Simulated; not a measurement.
Worked example: self-consistent single point of a (001) slab of TiB2 (cut from a parent of space group no. 191; 6 atoms in the cell) in the unnamed code.

Method of the run: revPBE, PAW files made with PBE (plane waves; the unnamed code).

The change in words: vacuum of 6 angstrom (first run: 14 Å). Reference geometry:
```
TiB2
1.0
    2.96450     0.00000     0.00000
   -1.48225     2.56733     0.00000
    0.00000     0.00000    18.84310
Ti B
2 4
Direct
  0.00000   0.00000   0.45716
  0.00000   0.00000   0.62851
  0.33333   0.66667   0.37149
  0.66667   0.33333   0.37149
  0.33333   0.66667   0.54283
  0.66667   0.33333   0.54283
```

Reference input (self-consistent single point, DFT, revPBE, plane waves, PAW files made with PBE): kpoints.mp_grid.grid = 17 17 1; hamiltonian.xc = revpbe; hamiltonian.pseudopotentials = {kind: paw} (an earlier, softer set of the program's PAW files); scf.occupations.method = fermi_dirac; scf.occupations.width = 0.0037 Ry. This run's input differs from it in these lines:

Unnamed-code input:
```diff
@@ -4,10 +4,10 @@
     - [-1.482252, 2.567335, 0.000000]
-    - [0.000000, 0.000000, 18.843100]
+    - [0.000000, 0.000000, 10.843091]
   atoms:
-    - { symbol: Ti, position: [0.000000, 0.000000, 0.457159] }
-    - { symbol: Ti, position: [0.000000, 0.000000, 0.628511] }
-    - { symbol: B, position: [0.333333, 0.666667, 0.371489] }
-    - { symbol: B, position: [0.666667, 0.333333, 0.371489] }
-    - { symbol: B, position: [0.333333, 0.666667, 0.542835] }
-    - { symbol: B, position: [0.666667, 0.333333, 0.542835] }
+    - { symbol: Ti, position: [0.000000, 0.000000, 0.425551] }
+    - { symbol: Ti, position: [0.000000, 0.000000, 0.723326] }
+    - { symbol: B, position: [0.333333, 0.666667, 0.276674] }
+    - { symbol: B, position: [0.666667, 0.333333, 0.276674] }
+    - { symbol: B, position: [0.333333, 0.666667, 0.574439] }
+    - { symbol: B, position: [0.666667, 0.333333, 0.574439] }
 kpoints:
```

The program printed (abridged):

```
SCF iter   1: F=—  HF=-5642.285903 eV  |F-HF|=—  |Δ(HF+E_count)|=         —  Δρ=1.17e-1  dr2=5.99e1  ethr=3.10e-3  ⟨swp⟩=8.2  Hψ=4386  notcnv=0
all-band conjugate gradients solve this SCF's bands
preconditioner: auto → LDOS
SCF iter   2: F=—  HF=-5685.499441 eV  |F-HF|=—  |Δ(HF+E_count)|=    4.32e1  Δρ=4.36e-1  dr2=1.19e3  ethr=3.10e-3  ⟨swp⟩=10.1  Hψ=4817  notcnv=0  defer=15  recentre
   [... lines left out ...]
SCF iter  10: F=—  HF=-5634.587796 eV  |F-HF|=—  |Δ(HF+E_count)|=   6.02e-6  Δρ=7.87e-5  dr2=2.08e-5  ethr=7.09e-7  ⟨swp⟩=2.1  Hψ=1182  notcnv=0  defer=13
SCF iter  11: F=—  HF=-5634.587829 eV  |F-HF|=—  |Δ(HF+E_count)|=   3.30e-5  Δρ=8.16e-5  dr2=1.78e-5  ethr=5.77e-8  ⟨swp⟩=2.6  Hψ=1434  notcnv=0  defer=13
SCF iter  12: F=—  HF=-5634.587829 eV  |F-HF|=—  |Δ(HF+E_count)|=   6.10e-7  Δρ=1.36e-5  dr2=4.56e-7  ethr=4.94e-8  ⟨swp⟩=2.1  Hψ=970  notcnv=0  defer=13
SCF iter  13: F=-5634.587829 eV  HF=-5634.587829 eV  |F-HF|=2.15e-9  |Δ(HF+E_count)|=   1.67e-7  Δρ=4.75e-6  dr2=3.28e-8  ethr=2.78e-10  ⟨swp⟩=11.5  Hψ=4633  notcnv=0
SCF 1 converged in 13 iterations: F = -5634.587829 eV  dr2 = 3.28e-8
Free energy (F): -5634.587829 eV
Internal energy: -5634.545876 eV  (E = F + TS)
E sigma→0 (E₀):  -5634.566853 eV
Entropy (-TS):   -0.041952 eV (-6.992 meV/atom)
Fermi energy:    7.315053 eV
--- Forces (eV/Å), atoms counted from 1 ---
  atom   1  Ti    -0.00000000     0.00000000    -0.95957277
  atom   2  Ti    -0.00000000    -0.00000000    -0.21076736
  atom   3  B     -0.00000000    -0.00000000     0.21572370
  atom   4  B      0.00000000     0.00000000     0.21572370
  atom   5  B      0.00000000    -0.00000000     0.36948758
  atom   6  B     -0.00000000     0.00000000     0.36948758
--- Stress (GPa, compression-positive) ---
        8.661441      -0.000000       0.000000
        0.000000       8.661441      -0.000000
        0.000000       0.000000      -0.816197
  P = ⅓ Tr σ = 5.5022 GPa (55.022 kbar)
  The stress holds the Pulay correction. Without it, at fixed plane waves, as pw.x and ABINIT print it: P = 5.4001 GPa
```

The run converged in 13 iterations. Against the reference run the free energy drops by 4.5 meV/atom and the largest force goes from 0.983 to 0.960 eV/Å.

The starting cell comes from a database of computed structures (which also holds hypothetical and non-ambient phases and stackings), without a prior relaxation at this level. The slab is cut from that crystal, and its faces are unrelaxed. Its lattice was rescaled in the plane by a random factor within 2.5 % of one. Spin polarisation is off. The two faces of this cut differ, and no dipole correction was used.
